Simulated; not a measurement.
System: ZrO₂ (Pbca, No. 61, 24 atoms in the cell; start mp-1190186; a measured phase of this formula has another space group). Method: r²SCAN (PAW).

Settings: plane-wave cutoff 560 eV, 8×4×6 k mesh (along the axes of the cell as run), Fermi–Dirac smearing 0.01 eV, scalar-relativistic PAW data made under PBE.

Cell (relaxed at this level):

```yaml
crystal:
  lattice:
    - [5.09882, 0.00000, 0.00000]
    - [0.00000, 10.09152, 0.00000]
    - [0.00000, 0.00000, 5.27020]
  atoms:
    - { symbol: Zr, position: [0.75301, 0.38445, 0.96580] }
    - { symbol: Zr, position: [0.24699, 0.61555, 0.03420] }
    - { symbol: Zr, position: [0.74699, 0.61555, 0.46580] }
    - { symbol: Zr, position: [0.25301, 0.38445, 0.53420] }
    - { symbol: Zr, position: [0.25301, 0.11555, 0.03420] }
    - { symbol: Zr, position: [0.74699, 0.88445, 0.96580] }
    - { symbol: Zr, position: [0.24699, 0.88445, 0.53420] }
    - { symbol: Zr, position: [0.75301, 0.11555, 0.46580] }
    - { symbol: O, position: [0.62789, 0.28966, 0.62571] }
    - { symbol: O, position: [0.37211, 0.71034, 0.37429] }
    - { symbol: O, position: [0.87211, 0.71034, 0.12571] }
    - { symbol: O, position: [0.12789, 0.28966, 0.87429] }
    - { symbol: O, position: [0.12789, 0.21034, 0.37429] }
    - { symbol: O, position: [0.87211, 0.78966, 0.62571] }
    - { symbol: O, position: [0.37211, 0.78966, 0.87429] }
    - { symbol: O, position: [0.62789, 0.21034, 0.12571] }
    - { symbol: O, position: [0.99792, 0.47779, 0.26120] }
    - { symbol: O, position: [0.00208, 0.52221, 0.73880] }
    - { symbol: O, position: [0.50208, 0.52221, 0.76120] }
    - { symbol: O, position: [0.49792, 0.47779, 0.23880] }
    - { symbol: O, position: [0.49792, 0.02221, 0.73880] }
    - { symbol: O, position: [0.50208, 0.97779, 0.26120] }
    - { symbol: O, position: [0.00208, 0.97779, 0.23880] }
    - { symbol: O, position: [0.99792, 0.02221, 0.76120] }
```

Give the computed band gap.


* **band gap**: 4.28 eV (on the SCF k mesh)

Note: the relaxation could not lower the start's symmetry, so the cell can be a saddle point above a distorted one.

Spin–orbit coupling is not included.

The computed numbers hold no vibrational or temperature effects.

Cost on a shared machine: roughly 14 core-minutes.

A start named mp-… is a Materials Project structure, which need not be a measured phase.

The program is a code for electronic structure.
